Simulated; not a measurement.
Start of a relaxation of graphene on CaF2(111)-slab (the planes next to the gap being F below and C above; layers strained to one cell):

```xyz
41
Lattice="6.5183 0.0000 0.0000 -3.2592 5.6450 0.0000 0.0000 0.0000 28.8810" Properties=species:S:1:pos:R:3 pbc="T T T"
F      0.0000     0.0000     9.0000
F      0.0000     3.7633     9.0000
F      3.2592     1.8817     9.0000
Ca     1.0864     1.8817     9.7881
Ca     1.0864     5.6450     9.7881
Ca    -2.1728     3.7633     9.7881
F     -1.0864     5.6450    10.5762
F      2.1728     3.7633    10.5762
F     -1.0864     1.8817    10.5762
F      1.0864     1.8817    12.1523
F      1.0864     5.6450    12.1523
F     -2.1728     3.7633    12.1523
Ca    -1.0864     5.6450    12.9404
Ca     2.1728     3.7633    12.9404
Ca    -1.0864     1.8817    12.9404
F      0.0000     0.0000    13.7285
F      0.0000     3.7633    13.7285
F      3.2592     1.8817    13.7285
F     -1.0864     5.6450    15.3046
F      2.1728     3.7633    15.3046
F     -1.0864     1.8817    15.3046
Ca     0.0000     0.0000    16.0927
Ca     0.0000     3.7633    16.0927
Ca     3.2592     1.8817    16.0927
F      1.0864     1.8817    16.8808
F      1.0864     5.6450    16.8808
F     -2.1728     3.7633    16.8808
C      1.8624     1.6129    19.8808
C      1.3968     4.0322    19.8808
C      4.1903     0.8064    19.8808
C      3.7247     3.2257    19.8808
C      0.0000     0.0000    19.8808
C     -0.4656     2.4193    19.8808
C     -0.9312     4.8386    19.8808
C      2.7936     0.5376    19.8808
C      2.3280     2.9569    19.8808
C      1.8624     5.3762    19.8808
C      4.6559     2.1505    19.8808
C     -2.3280     4.5698    19.8808
C      0.4656     1.3440    19.8808
C      0.0000     3.7633    19.8808
```

Level of theory: PBE+D3(BJ) (plane waves to 420 eV, PAW). Scalar-relativistic, without spin–orbit coupling. Its k-point mesh 6×6×1, Fermi–Dirac width 0.05 eV. A dipole correction is on.

Held fixed: the whole cell; free forces relaxed under 0.02 eV/Å.

**Question.** What does it relax into, and how much energy is released?

**Answer.** The energy falls by 0.185 eV, and the end has space group P3, which the start had and the run cannot lower; the largest move of an atom within the cell is 0.251 Å (F2).

```xyz
41
Lattice="6.5183 0.0000 0.0000 -3.2592 5.6450 0.0000 0.0000 0.0000 28.8810" Properties=species:S:1:pos:R:3 pbc="T T T"
F      0.0000     0.0000     8.7488
F      0.0000     3.7634     8.7488
F      3.2592     1.8817     8.7488
Ca     1.0864     1.8817     9.6167
Ca     1.0864     5.6450     9.6167
Ca    -2.1728     3.7633     9.6167
F     -1.0864     5.6450    10.4580
F      2.1727     3.7634    10.4580
F     -1.0863     1.8817    10.4580
F      1.0864     1.8817    12.0264
F      1.0864     5.6451    12.0264
F     -2.1728     3.7633    12.0264
Ca    -1.0864     5.6447    12.8659
Ca     2.1725     3.7635    12.8659
Ca    -1.0862     1.8818    12.8659
F      0.0000     0.0000    13.7047
F      0.0000     3.7634    13.7053
F      3.2592     1.8817    13.7046
F     -1.0868     5.6449    15.2705
F      2.1729     3.7638    15.2705
F     -1.0861     1.8814    15.2705
Ca     0.0000     0.0000    16.1096
Ca     0.0000     3.7634    16.1125
Ca     3.2592     1.8817    16.1080
F      1.0872     1.8823    16.9620
F      1.0854     5.6454    16.9620
F     -2.1726     3.7623    16.9620
C      1.8623     1.6130    20.0348
C      1.3972     4.0326    20.0261
C      4.1903     0.8063    20.0348
C      3.7249     3.2257    20.0348
C      0.0000     0.0000    20.0337
C     -0.4654     2.4187    20.0261
C     -0.9318     4.8387    20.0261
C      2.7933     0.5380    20.0327
C      2.3284     2.9570    20.0327
C      1.8620     5.3764    20.0325
C      4.6558     2.1501    20.0327
C     -2.3279     4.5694    20.0325
C      0.4659     1.3443    20.0325
C      0.0000     3.7634    20.0207
```
